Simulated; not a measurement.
Functionals compared on the (100) surface of silicon, ideal bulk-terminated 1x1 (bottom of the slab: monofluoride dimers), in the program (plane waves, PAW). The structure was relaxed with PBE; the other rows are single points on it. Cutoff 420 eV (500 eV for r2SCAN).

Model: 18-atom slab, 11.2 Å thick at the start with caps and adatoms (thin: gaps and levels are the slab's own), 4x7x1 mesh, Fermi-Dirac 0.025 eV, dipole correction, 4 atoms held, the rest relaxed; symmetry of the start imposed; no spin (in PBE a spin-polarised start ends no clearly lower), no spin-orbit, no U. The slab shows no gap on its mesh. In PBE it lies 0.86 eV a 1x1 cell over the lowest computed structure of the same composition (c(4x2) alternately buckled dimers). These notes are the PBE run's.

| functional | work function of the top face (eV) | rough cost of the single point |
|---|---|---|
| PBE | 5.38 | – |
| r2SCAN | (withheld) | around 2.3 core-minutes (rough) |

Problem. Some entries are withheld; supply them.

Solution. 
- r2SCAN, work function of the top face (eV): 5.56

The program is a code for electronic structure.
